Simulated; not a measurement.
A run: Ag2S with a change (pressure 75 GPa); r2SCAN/PAW, without spin-orbit coupling.

Input:

Input:
```yaml
crystal:
  lattice:
    - [0, 2.7905491572, 2.7905491572]
    - [2.7905491572, 0, 2.7905491572]
    - [2.7905491572, 2.7905491572, 0]
  atoms:
    - { symbol: S, position: [0, 0, 0] }
    - { symbol: Ag, position: [0.25, 0.25, 0.25] }
    - { symbol: Ag, position: [0.75, 0.75, 0.75] }
basis: { ecutwfc: 500, ecutrho_ratio: 4, xc_grid: 4, fft_grid_basis: typed }
kpoints: { mp_grid: { grid: [9, 9, 9] } }
hamiltonian:
  xc: r2scan
  dispersion: none
  pseudopotentials: { kind: paw }
scf: { occupations: { method: fermi_dirac, width: 0.05 } }
relax: { f_tol: 0.01, max_steps: 60, cell: { stress_tol: 0.02, p_target: 75.0 } }
output: { forces: true, stress: true }
checkpoint: { write: state.ck, write_every: 1000 }
```

Output (explanatory and most iteration lines left out):

```
Relaxation: its limit of steps is 60 (relax.max_steps)
Pseudopotential: S, paw, valence charge 6
Pseudopotential: Ag, paw, valence charge 19
Crystal: 3 atoms, lattice volume = 43.461 Å³
Basis set: ecut = 500 eV, 1067 PW (Γ), exchange–correlation on 120×120×120 points (64 copies of the dense FFT grid, shifted against one another)
Bands: 27, of which v1, the nominal top of the filled ones, is band 22 counted from 1 (21 counted from 0)
Symmetry: 48 space group operations
Space group: Fm-3m (ITA 225), of the structure as read, at distance tolerance 3.5e-5 Å
k-points: 35 of 729
Functional: x = r2scan, c = r2scan; τ floored in thin density (d = 2e-4 eV/Å³)
SCF iter   1: F=—  HF=-16112.086245 eV  |F-HF|=—  |Δ(HF+E_count)|=         —  Δρ=1.30e-2  dr2=7.82e-2  dr2_τ=2.30e-2  ethr=1.77e-3  ⟨swp⟩=5.8  Hψ=4124  notcnv=0
SCF iter   2: F=—  HF=-16112.104963 eV  |F-HF|=—  |Δ(HF+E_count)|=   1.87e-2  Δρ=6.55e-3  dr2=1.51e-2  dr2_τ=1.61e-3  ethr=1.78e-4  ⟨swp⟩=3.0  Hψ=1852  notcnv=0  defer=25
SCF 1 converged in 8 iterations: F = -16112.104632 eV  dr2 = 1.25e-9
relax step   1: F+E_penalty+E_count = -16112.10463215 eV  Δ(F+E_penalty+E_count) = +0.000e0 eV  max|allowed force component| = 1.079e-17 eV/Å  Δτ_max = 0.0000 Å  P = +50.000 GPa  Ω = 43.461 Å³  (8 SCF iters, dr2 threshold 1.00e-7 eV, accepted)
[... steps on the carried basis left out ...]
relax step   8: F+E_penalty+E_count = -16110.90167167 eV  Δ(F+E_penalty+E_count) = -7.276e-12 eV  max|allowed force component| = 2.082e-16 eV/Å  Δτ_max = 0.0000 Å  P = +75.000 GPa  Ω = 40.339 Å³  stress off target by 2.35e-4 GPa  SCF on the basis re-selected at this cell (its energy is not comparable with the rows above)  (4 SCF iters)
SCF converged after 4 iterations
Free energy (F): -16110.901672 eV
Internal energy: -16110.899711 eV  (E = F + TS)
E sigma→0 (E₀):  -16110.900691 eV
Entropy (-TS):   -0.001960 eV (-0.653 meV/atom)
Fermi energy:    20.418319 eV
--- Forces (eV/Å), atoms counted from 1 ---
  atom   1  S     -0.00000000     0.00000000     0.00000000
  atom   2  Ag     0.00000000     0.00000000    -0.00000000
  atom   3  Ag    -0.00000000     0.00000000    -0.00000000
--- Stress (GPa, compression-positive) ---
       74.999765      -0.000000      -0.000000
       -0.000000      74.999765      -0.000000
       -0.000000      -0.000000      74.999765
  P = ⅓ Tr σ = 74.9998 GPa (749.998 kbar)
--- Relaxed structure (6 steps of the walk, 6 accepted, 2 SCFs on fresh bases) ---
  cell:  # Å, volume = 40.3392 Å³
    - [-1.229855619622748e-33, 2.722069646102706, 2.722069646102706]
    - [2.722069646102706, -1.56095527722278e-33, 2.722069646102706]
    - [2.722069646102706, 2.722069646102706, -2.293912604653191e-34]
  atoms:
    - { symbol: S, position: [4.942863278775603e-34, -3.1988871555690363e-34, -6.863573498974935e-34] }
    - { symbol: Ag, position: [0.24999999999999997, 0.24999999999999997, 0.24999999999999997] }
    - { symbol: Ag, position: [0.7499999999999999, 0.7499999999999999, 0.7499999999999999] }
```

A case with no gap was solved on a k-mesh chosen for an insulator, which is coarse for it. Load acts through the strain it causes; cell and atoms are relaxed under it. Whether these cells are dynamically stable was not tested. No other phases were tried under pressure. All final runs are without spin polarisation. The cell was made from Ag2S in the anti-fluorite structure (space group Fm-3m, No. 225; a model cell, its experimental status unchecked) by this change: pressure 75 GPa. This is not the structure that Ag2S has at room temperature and ambient pressure.
